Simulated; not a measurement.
Step 3 of the relaxation of Ag interstitial in beta tin, charge 0: positions (Å) and forces (eV/Å). These are PBE, PAW (plane waves to 420 eV) values and carry that method's errors. 5×5×3 Γ-centred k-points, no spin polarisation. The relaxation began from host sites. No random moves were made, so the site's symmetry is held. Other starts of this defect can end lower.

```
33
Lattice="5.9351 5.9351 0.0000 -5.9351 5.9351 0.0000 0.0000 0.0000 12.9045" Properties=species:S:1:pos:R:3:forces:R:3 pbc="T T T"
Sn     0.1853    -0.1853     0.0000    0.1709   -0.1709    0.0000
Sn    -3.1185     3.1105     1.8250   -0.2272    0.1671    0.3185
Sn     0.2311     3.2127     0.9710    0.3484    0.2443    0.2769
Sn    -2.9472     6.0148     2.4354   -0.0467    0.0753    0.0277
Sn     3.0953     3.0079     1.6439    0.0469    0.0430    0.0224
Sn    -0.0412     5.9763     0.0000   -0.0751    0.0751    0.0000
Sn     2.9741     5.9401     2.4403    0.0278    0.0347    0.0145
Sn     0.0241     8.8608     0.8259    0.0007   -0.0810    0.0027
Sn     0.0221    -0.0056     3.2349   -0.0093    0.0163   -0.0107
Sn    -2.9594     2.9593     4.8503    0.0200   -0.0186    0.0567
Sn     0.0091     2.9731     4.0648   -0.0081   -0.0267    0.0063
Sn    -2.9696     5.9396     5.6280   -0.0070   -0.0140   -0.0369
Sn     2.9643     2.9870     4.8456   -0.0135   -0.0119   -0.0289
Sn     0.0039     5.9624     3.2508    0.0285   -0.0387    0.0298
Sn     2.9693     5.9358     5.6417    0.0033    0.0159   -0.0163
Sn     0.0018     8.9195     4.0686   -0.0140    0.0335    0.0382
Sn    -0.0060     0.0060     6.4522   -0.0074    0.0074    0.0000
Sn    -2.9593     2.9594     8.0542    0.0186   -0.0200   -0.0567
Sn    -0.0007     2.9658     7.2628   -0.0159   -0.0033    0.0163
Sn    -2.9844     5.9333     8.8359   -0.0335    0.0140   -0.0382
Sn     2.9481     2.9708     8.0589    0.0119    0.0135    0.0289
Sn     0.0027     5.9324     6.4522    0.0156   -0.0156    0.0000
Sn     2.9620     5.9260     8.8396    0.0267    0.0081   -0.0063
Sn    -0.0045     8.9047     7.2765    0.0140    0.0070    0.0369
Sn     0.0056    -0.0221     9.6696   -0.0163    0.0093    0.0107
Sn    -3.1105     3.1185    11.0795   -0.1671    0.2272   -0.3185
Sn    -0.0050     2.9610    10.4642   -0.0347   -0.0278   -0.0145
Sn    -2.9257     5.9110    12.0786    0.0810   -0.0007   -0.0027
Sn     2.9272     2.8398    11.2605   -0.0430   -0.0469   -0.0224
Sn    -0.0273     5.9312     9.6537    0.0387   -0.0285   -0.0298
Sn     2.7225     5.7040    11.9335   -0.2443   -0.3484   -0.2769
Sn    -0.0797     8.8823    10.4691   -0.0753    0.0467   -0.0277
Ag    -1.7202     1.7202     0.0000    0.1855   -0.1855    0.0000
```

The cell's energy here lies 0.14 eV above the relaxed end, reached after 7 steps.
